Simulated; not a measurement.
```xyz
4
Lattice="3.8690 0.0000 0.0000 0.0000 5.4673 0.0000 0.0000 0.0000 4.0112" Properties=species:S:1:pos:R:3 pbc="T T T"
Si     0.0000     0.0205     0.0000
Si     1.9345     1.3464     0.0000
Ge     1.9345     2.6838     2.0056
Ge     0.0000     4.1504     2.0056
```

The numbers are results of PBE (plane waves to 420 eV, PAW), not measurements. Scalar-relativistic, without spin–orbit coupling; PBE gaps are too small against experiment. Its k-point mesh 8×6×8, Fermi–Dirac width 0.01 eV.

Q: This cell holds two materials in layers. Name them, and give its gap.

A: A (110) superlattice of 1 layers of Si and 1 of Ge (both in the zinc blende type), in-plane lattice that of Si; the cell holds Si2Ge2.
- strain of bulk Ge held on this lattice, in plane and along the normal = -5.03 and -5.10 %, then +3.07 %
- PBE gap of the superlattice over the mesh and listed points off it = 0.17 eV
